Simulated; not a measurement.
Convergence series on Ga₂O₃ (P1, 10 atoms in the cell)

```xyz
10
Lattice="2.4987 1.4426 4.4836 -2.4987 1.4426 4.4836 0.0000 -2.8853 4.4836" Properties=species:S:1:pos:R:3 pbc="T T T"
Ga    -0.0069     0.0197    11.5074
Ga    -0.0105    -0.0099     1.9424
Ga    -0.0039    -0.0029     8.6238
Ga     0.0071     0.0105     4.7893
O      0.7458     1.5902     5.6065
O     -0.7721    -1.5700     7.8787
O     -1.7299    -0.1442     5.6231
O      1.7398     0.1385     7.8435
O      0.9887    -1.4625     5.6099
O     -0.9582     1.4306     7.8287
```

Computed with PBE0, PAW files made with PBE (plane waves).

The starting cell comes from a database of computed structures (which also holds hypothetical and non-ambient phases and stackings), without a prior relaxation at this level. Its atoms were displaced at random from the sites of space group no. 167. The program's pressure includes its estimate of the finite-basis (Pulay) stress.

Held fixed: basis.ecutwfc = 30.9 Ry; hamiltonian.xc = pbe0; hamiltonian.pseudopotentials = {kind: paw} (the program's default PAW files); scf.occupations.method = fixed.

ΔF is the free energy per atom less that of the last row (4 4 4).

```json
[
 {"kpoints.mp_grid.grid": "1 1 1", "ΔF (meV/atom)": "208.7", "pressure (GPa)": "-4.61", "largest force (eV/Å)": "0.919", "gap on the mesh (eV)": "5.718", "k-points": "1", "iterations": "22"},
 {"kpoints.mp_grid.grid": "2 2 2", "ΔF (meV/atom)": "8.0", "pressure (GPa)": "-1.76", "largest force (eV/Å)": "0.616", "gap on the mesh (eV)": "5.425", "k-points": "8", "iterations": "20"},
 {"kpoints.mp_grid.grid": "3 3 3", "ΔF (meV/atom)": "0.43", "pressure (GPa)": "-1.55", "largest force (eV/Å)": "0.622", "gap on the mesh (eV)": "5.307", "k-points": "14", "iterations": "20"},
 {"kpoints.mp_grid.grid": "4 4 4", "ΔF (meV/atom)": "0.00", "pressure (GPa)": "-1.53", "largest force (eV/Å)": "0.621", "gap on the mesh (eV)": "5.273", "k-points": "36", "iterations": "20"}
]
```

Gap on the mesh within 0.05 eV of the last row: from kpoints.mp_grid.grid = 3 3 3 on; the one before it is off by 0.15 eV. Only the last setting checks this, so the series should go further.

Energy within 2 meV/atom of the last row: from kpoints.mp_grid.grid = 3 3 3 on; the one before it is off by 8.0 meV/atom. Only the last setting checks this, so the series should go further.

Gaps are taken between levels on the mesh.

Keys are those of the program.
